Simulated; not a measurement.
Base system: MgF$_{2}$ in the rutile structure (space group P4_2/mnm, No. 136; a = 4.639 Å, c = 3.062 Å). Axes: x, y, z lie along a, b, c of the conventional cell.

It is then changed as follows: a pure shear with ε_yz = ε_zy = 0.0080; the atoms relax in the strained cell.

Levels (PAW): PBEsol (420 eV, no SOC); r2SCAN (500 eV, without spin-orbit coupling); HSE06 (420 eV, no spin-orbit coupling).

One geometry, relaxed with PBEsol, under each level:

```csv
level,band gap,lowest conduction level above the VBM at special points,pressure
PBEsol,6.89 eV,Γ 6.89 eV; Z 9.29 eV; B 9.29 eV; D 10.99 eV,0.01 GPa
r2SCAN,7.98 eV,Γ 7.98 eV; Z 10.40 eV; B 10.40 eV; D 12.15 eV,-1.28 GPa
HSE06,?,?,–
```

Question: Give the withheld HSE06 results.

Answer: 
- HSE06, band gap: 9.38 eV
- HSE06, lowest conduction level above the VBM at special points: Γ 9.38 eV; Z 11.83 eV; B 11.83 eV

Single points use the geometry relaxed with PBEsol. Their cutoffs differ, which shifts pressures a little. Whether these cells are dynamically stable was not tested. The base started in Pnnm and relaxed to P4_2/mnm at this level. k-point labels follow each cell's own Brillouin zone.
